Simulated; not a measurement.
Band offset of GaP/BeTe (001) on GaP by the potential line-up, from a (001) superlattice of 6 double layers of GaP and 6 of BeTe (both in the zinc blende type), in-plane lattice that of GaP; at each interface one plane holds the two cations half and half, in a 2x1 pattern; the cell holds Be12Ga12P12Te12. Offsets are the edge of BeTe less that of GaP.

Methods: PBE (plane waves to 420 eV, PAW); r2SCAN (plane waves to 500 eV, PAW); HSE06 (plane waves to 420 eV, PAW). Geometries and values that name no level are of the first. No spin–orbit coupling; with elements this heavy it can move edges by tenths of an eV. Its k-point mesh 3×6×1, Fermi–Dirac width 0.01 eV. HSE06 ran on meshes of its own (5×5×4); its edges and gaps are taken over the mesh and over extra points off it, mostly where PBE has its edges.

```csv
quantity (eV),GaP,BeTe
valence edge over the bulk's mean potential (HSE06),2.932,0.837
conduction edge over the same (HSE06),5.257,3.237
```

In the superlattice the mean electrostatic potential energy in BeTe lies +1.880 eV against that in GaP (PBE).

Q: Work out the offsets and the type of alignment.

A: Valence: 0.837 − (2.932) + (+1.880) = -0.215 eV. Conduction: 3.237 − (5.257) + (+1.880) = -0.140 eV. The junction is type II (staggered).
